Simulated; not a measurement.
Consider a 16-atom cell of (Al,Ga)(P,As) started in the zinc blende structure, site fractions Al 0.500, Ga 0.500, P 0.250, As 0.750, short-range order -0.33 in the first shell of the mixed sites (0 is random, a negative value favours unlike neighbours), space group Cmm2 at the end, an ordered arrangement that its symmetry holds. Its start:

```xyz
16
Lattice="0.0006 5.6775 5.6775 5.6775 0.0006 5.6775 5.6781 5.6781 0.0000" Properties=species:S:1:pos:R:3 pbc="T T T"
Ga     0.0469    -0.0469    -0.0453
Ga     2.7921     2.8859    -0.0453
Al     2.7953    -0.0431     2.8832
Al     5.7212     2.8828     2.8832
Al     0.0437     2.8822     2.8832
Al     2.7959     5.6344     2.8832
Ga     2.7921     2.8859     5.6323
Ga     5.7250     5.6312     5.6323
As     1.4195     1.4195     1.4197
As     4.2586     4.2586     1.4197
As     4.2583     1.4198     4.2577
P      7.0973     4.2588     4.2597
P      1.4198     4.2583     4.2597
As     4.2588     7.0973     4.2577
As     4.2586     4.2586     7.0972
As     7.0976     7.0976     7.0972
```

The mixing enthalpy is taken against the end members in the zinc blende type, relaxed in the same cell and mesh.

Computed with PBE (plane waves to 420 eV, PAW). Spin–orbit coupling is left out; PBE gaps are too small against experiment. Its k-point mesh 4×4×4, Fermi–Dirac width 0.01 eV.

| end member | weight | volume per atom (Å³) | PBE gap (eV) |
|---|---|---|---|
| AlP | 0.125 | 20.91 | 1.63 |
| AlAs | 0.375 | 23.52 | 1.51 |
| GaP | 0.125 | 20.88 | 1.57 |
| GaAs | 0.375 | 23.70 | 0.16 |

Predict the alloy's volume, bond lengths, mixing enthalpy and gap.


```
Item                                                                                                   Result
----------------------------------------------------------  -------------------------------------------------
volume per atom                                                                                      22.87 Å³
As–Ga bonds                                                      2.479 Å on average, from 2.479 to 2.479 (12)
Al–As bonds                                                      2.468 Å on average, from 2.468 to 2.469 (12)
Ga–P bonds                                                        2.417 Å on average, from 2.417 to 2.417 (4)
Al–P bonds                                                        2.409 Å on average, from 2.409 to 2.409 (4)
mixing enthalpy per site of the first mixed sublattice                                                 19 meV
departure of the mean lattice parameter from Vegard's line  under 0.15 %, inside the noise of the relaxations
PBE gap over the mesh and listed points off it                                                        1.11 eV
```
